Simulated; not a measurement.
The structure below was relaxed with plane-wave PAW DFT at the PBE level (unnamed code 420 eV), no SOC, at pressure 18 GPa.

```
SiS2
1.0
   -2.54625     3.73874     2.64526
    2.54625    -3.73874     2.64526
    2.54625     3.73874    -2.64526
S Si
4 2
Cartesian
  1.26731   2.72422   2.64526
  1.27893  -1.01452   2.64526
  1.26731   4.75326   0.00000
  1.27893   1.01452   0.00000
  0.00000   0.00000   3.96788
  0.00000   0.00000   1.32263
```

Question: Find the space group and the Wyckoff positions.

Answer: Space group Ibam (No. 72); a = 5.0925 Å, b = 7.4775 Å, c = 5.2905 Å, α = β = γ = 90.00°

```tsv
atom	site	symmetry	x	y	z
S	8j	..m	0.2511	0.1357	0.0000
Si	4a	222	0.0000	0.0000	0.2500
```

Question: Describe the coordination.

Answer: The crystal has 12 atoms in its conventional cell. Lattice parameters: a = 5.092 Å, b = 7.477 Å, c = 5.291 Å, α = 90.00°, β = 90.00°, γ = 90.00°. S is surrounded by 2 Si at 2.101 Å (bent). Si is coordinated by 4 S at 2.101 Å (tetrahedral). (Neighbours: up to the widest gap in distance over summed covalent radii, below 1.35, at either atom.)

At 18 GPa the axis ratios lie over 15 % from those of the cell relaxed without pressure, so the cell is far from its starting form. Load acts through the strain it causes; cell and atoms are relaxed under it. Stability against distortions was not tested. Competing high-pressure phases were not computed. The cell was made from SiS₂ (space group Ibam, No. 72; made of chains) by this change: pressure 18 GPa. No dispersion term is included, though the crystal is made of layers, chains or molecules, so its spacings can come out too wide.
